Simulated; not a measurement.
**Effect of biaxial strain +2.00 %, plane normal [001], relaxed out of plane on MgS**

The reference is MgS in the rock salt structure (space group Fm-3m, No. 225; a = 5.129 Å). Axes: x, y, z lie along the cube axes.

Now apply this change: tensile biaxial strain of 2.00 % in the plane normal to [001], as in epitaxy on a mismatched substrate; the out-of-plane cell vector and the atoms relax.

Calculations: LDA (PAW; 420 eV plane waves; no SOC). Settings: 11×11×11 k-points, 0.05 eV Fermi–Dirac smearing.

- Volume per atom: 17.37 Å³ (base 16.87 Å³)
- Space group: I4/mmm (No. 139) (base Fm-3m (No. 225))
- Energy relative to the base (free energy F): +7.2 meV/atom
- Pressure (mean of the normal stresses, compression positive): -2.16 GPa (base 0.00 GPa)
- Band gap: 2.45 eV (base 2.65 eV)
- Gap character: indirect, Γ → M
- Smallest direct gap: 3.54 eV (base 3.83 eV)
- Electron mass: 0.49 mₑ along k, 0.30 mₑ across (at M, which is the cubic cell's X point along z) (base 0.53 mₑ along k, 0.28 mₑ across (at X))
- Valence-band top at Γ (three highest levels, from the VBM): 0.00, 0.00, -0.14 eV (base 0.00, 0.00, 0.00 eV)
- Out-of-plane strain: -1.02 %
- Ratio −ε⊥/ε∥: 0.51
- Mean in-plane stress (compression positive): -3.2 GPa

Effective masses come from finite differences of ±0.01 Å⁻¹. Along k means along the line from Γ to the band edge. Whether these cells are dynamically stable was not tested. Labels are those of the standard path for the cell's own space group.
